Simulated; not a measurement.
Take an 8-atom supercell of AlRu in the CsCl type structure (space group Pm-3m, No. 221; a = 2.9825 Å) at its relaxed geometry as the base.

Calculations: r2SCAN (PAW, no spin-orbit coupling).

For the base:

* **Mean distance from the defect site to its nearest host atoms**: 2.58 Å
* **Pressure**: 0.0 GPa

Modification: one Al atom is removed, atoms relaxed at fixed cell, starting from a slightly rattled geometry.

Problem. What happens to the largest displacement of a host atom from its site in the perfect cell, mean distance from the defect site to its nearest host atoms and pressure?

Solution. The largest displacement of a host atom from its site in the perfect cell amounts to 0.31 Å; the mean distance from the defect site to its nearest host atoms falls by 0.31 Å to 2.27 Å, counting only the four Ru atoms that move in (in this cell each Ru lies midway between two periodic images of the vacancy and shifts towards one of them, so the other four of the eight original Ru neighbours move away); the pressure goes from zero to -11.1 GPa.

In so small a cell the defect repeats every few ångströms: this is an ordered compound, not a dilute defect. The final runs are not spin-polarised. The defect cell is not spin-polarised.
